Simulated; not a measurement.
Base system: GaCuSe2 in the chalcopyrite structure (space group I-42d, No. 122; a = 5.6719 Å, c = 11.2625 Å).

(Cell as relaxed with PBE.)

Levels (PAW): PBE (420 eV, no spin-orbit coupling); r2SCAN (500 eV, no spin-orbit coupling).

Each level relaxes its own structure.

| base | PBE | r2SCAN |
|---|---|---|
| volume per atom | 22.64 Å³ | 21.82 Å³ |
| lattice parameter a | 567.2 pm | 560.8 pm |
| band gap | zero | 0.57 eV |

Now apply this change: H takes the place of Cu on all its sites, then cell and atoms are relaxed within the space group I-42d. This symmetry holds each H at the centre of four equally distant Se atoms, so it can't move off to form a normal, much shorter H–Se bond.

```json
[
 {"quantity": "band gap", "PBE": "zero", "r2SCAN": "0.57 eV"},
 {"quantity": "shortest interatomic distance", "PBE": "221.1 pm", "r2SCAN": "220.0 pm"}
]
```

They disagree on the band gap; PBE's shortest interatomic distance lies 1.1 pm above r2SCAN's (0.5 %). Neither level is exact; r2SCAN is the comparison here, not a measurement.

Whether these cells are dynamically stable was not tested. As relaxed here, GaHSe2 is a hypothetical phase, not in the database extracts checked. All final runs are without spin polarisation. The zero or small gap of GaHSe2 and GaCuSe2 can change with the level of theory.
